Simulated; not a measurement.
Convergence study of zone-centre phonons against the mesh for NbC (Fm-3m, 2 atoms in the cell)

```xyz
2
Lattice="0.0000 2.2283 2.2283 2.2283 0.0000 2.2283 2.2283 2.2283 0.0000" Properties=species:S:1:pos:R:3 pbc="T T T"
Nb     0.0000     0.0000     0.0000
C      2.2283     2.2283     2.2283
```

Method of the run: PBE (plane waves, PAW).

Base settings: basis.ecutwfc = 420 eV; kpoints.mp_grid.grid = 13 13 13; hamiltonian.xc = pbe; hamiltonian.pseudopotentials = {kind: paw} (the program's default PAW files); scf.occupations.method = fermi_dirac; scf.occupations.width = 0.1 eV.

In this ladder: phonons.method = dfpt.

Frequencies are those of the unrelaxed cell, without the LO-TO term of polar crystals.

Only quantities that move along the ladder and can be compared are tabulated.

Core times come from one kind of shared machine, to one figure; runs under 30 s give none.

The starting cell has typed, rounded lattice constants, without a prior relaxation at this level. Its lattice was rescaled by up to half a per cent. Spin polarisation is off. In the base run, with a pressure of about 6 GPa the cell is away from its equilibrium volume at this level.

```tsv
kpoints.mp_grid.grid	highest zone-centre frequency (cm⁻¹)	core time / last (rough)
4 4 4	396.0	–
5 5 5	486.6	–
6 6 6	506.9	–
8 8 8	534.5	–
10 10 10	538.9	–
12 12 12	538.2	–
15 15 15	536.4	0.2
19 19 19	536.9	0.5
23 23 23	537.0	0.8
29 29 29	537.1	1
```

Coarsest kpoints.mp_grid.grid that holds the highest zone-centre frequency within 1 cm⁻¹ of the last step, with all finer ones: 15 15 15, at about 0.2 of the last step's time; the step before is off by 1.1 cm⁻¹.

Keys are those of the program.
